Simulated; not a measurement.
The reference is BN in the h-BN type structure (space group P6_3/mmc, No. 194; a = 2.500 Å, c = 6.412 Å).

The change: hydrostatic tension (P = −1 GPa).

Levels (PAW): PBEsol-D3(BJ) (420 eV, without spin-orbit coupling); r2SCAN (500 eV, without spin-orbit coupling).

The geometry is relaxed with PBEsol-D3(BJ).

* **PBEsol-D3(BJ) lowest conduction level above the VBM at special points**: M 4.16 eV; H 4.56 eV; L 4.63 eV; K 4.78 eV
* **PBEsol-D3(BJ) gap character**: indirect, k = (0.267, 1/3, 0) in the run's primitive reciprocal basis → M
* **PBEsol-D3(BJ) smallest direct gap**: 4.59 eV

**Question.** What does r2SCAN give at this geometry for the lowest conduction level above the VBM at special points, gap character and smallest direct gap?

**Answer.** The lowest conduction level above the VBM at special points goes from M 4.16 eV; H 4.56 eV; L 4.63 eV; K 4.78 eV to M 4.81 eV; H 5.27 eV; L 5.29 eV; K 5.49 eV; the gap character stays indirect, k = (0.267, 1/3, 0) in the run's primitive reciprocal basis → M; the smallest direct gap grows by 0.69 eV to 5.28 eV.

The other levels were not relaxed again; they use the same geometry. Relaxations can't break the symmetry they start with, and stability was not tested.
